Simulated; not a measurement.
Base system: SrTiO$_{3}$ in the cubic perovskite structure (space group Pm-3m, No. 221; a = 3.936 Å). Axes: x, y, z lie along the cube axes.

Computed with PBE, spin-orbit coupling left out.

For the base:

| Item | Result |
|---|---|
| Volume per atom | 12.20 Å³ |

The change: biaxial strain +1.20 %, plane normal [001], relaxed out of plane (Cartesian); in-plane vectors clamped, the third vector and the atoms free.

Question: What does the calculation give for the energy relative to the base and volume per atom after the change?

Answer: The energy rises by 3.7 meV/atom; the volume per atom grows by 0.20 Å³, from 12.20 Å³ to 12.40 Å³.

Stability against distortions was not tested. All final runs are without spin polarisation. Many cubic perovskites are stable only at high temperature; tilts and polar distortions were not tested.
